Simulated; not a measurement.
Band structure of CdGeO₃ (R-3, 10 atoms in the cell).

```
CELL_PARAMETERS angstrom
      2.59721     1.49950     5.08564
     -2.59721     1.49950     5.08564
      0.00000    -2.99899     5.08564
ATOMIC_POSITIONS crystal
  Cd 0.63257 0.63257 0.63257
  Cd 0.36743 0.36743 0.36743
  Ge 0.84046 0.84046 0.84046
  Ge 0.15954 0.15954 0.15954
  O  0.03495 0.43968 0.81225
  O  0.96505 0.56032 0.18775
  O  0.81225 0.03495 0.43968
  O  0.18775 0.96505 0.56032
  O  0.43968 0.81225 0.03495
  O  0.56032 0.18775 0.96505
```

Computed with revPBE, default PAW files made with PBE (plane waves).

Settings: basis.ecutwfc = 30.9 Ry; kpoints.mp_grid.grid = 4 4 4; hamiltonian.xc = revpbe; hamiltonian.pseudopotentials = {kind: paw} (the program's default PAW files); scf.occupations.method = fixed; kpoints.band_path.path = [[0.0, 0.0, 0.0], [0.5, 0.0, 0.0], [0.5, 0.22462397, -0.22462397]]; kpoints.band_path.npoints = 10.

The starting cell comes from a database of computed structures (which also holds hypothetical and non-ambient phases and stackings), without a prior relaxation at this level.

Predict the gap along the standard path and the places of the band edges.

The gap along the path is 1.47 eV, from a point between L and B1 to Γ; the smallest direct gap on it is 1.62 eV.

Levels in eV from the top of the valence band on the path, bands 49 to 56:
```csv
point,49,50,51,52,53,54,55,56
Γ,-0.16,-0.16,-0.16,-0.16,1.47,5.64,6.54,6.81
L,-0.49,-0.35,-0.14,-0.11,4.93,5.04,5.69,6.07
B1,-0.54,-0.40,-0.25,-0.01,5.22,5.61,5.79,6.09
```

Keys are those of the program.
